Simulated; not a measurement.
BN (I-4m2), PBE, rigid bands: Condition of this run: uniaxial stress along [001] of -63 GPa (compression positive) (the target of the relaxation). band gap 3.58 eV, N_c = 1.52e19 cm⁻³ and N_v = 5.95e19 cm⁻³ at 300 K, conductivity masses along y (a = (0.00, 1.78, 1.96) Å; b = (1.78, 0.00, 1.96) Å; c = (1.78, 1.78, 0.00) Å) of 0.454 mₑ (electrons) and 0.527 mₑ (holes). Take k_BT = 0.02585 eV.

Find the intrinsic carrier density and the intrinsic Fermi level.

n_i = √(N_c N_v) exp(−E_g/2k_BT) = 3.01e19 × exp(−69.24) = 2.6e-11 cm⁻³. The level lies (k_BT/2) ln(N_v/N_c) = 18 meV from mid-gap (positive towards the conduction band). Each 0.1 eV added to the gap lowers n_i by a factor of 6.9.

A film of it is 5 nm thick, with its normal along the direction named. Estimate the confinement energies in an infinite well.

ħ²π²/(2m t²) = 0.376 eV·nm²/(m/mₑ × t²) gives 33.1 meV for electrons and 28.5 meV for holes, so the gap would widen to about 3.64 eV. Finite barriers and nonparabolic bands lower this, and with several valleys or bands the heaviest mass along the normal sets the lowest level, not this average.

What thermal injection velocity √(2k_BT/πm) limits a ballistic channel along the direction named?

7.98e6 cm/s for electrons and 7.41e6 cm/s for holes, a ratio of √(m_h/m_e) = 1.08, for dilute carriers.

Rigid, parabolic bands with the computed gap; masses take one relaxation time for all states. Spin-orbit coupling is left out. Geometry: cell and atoms relaxed with PBEsol.
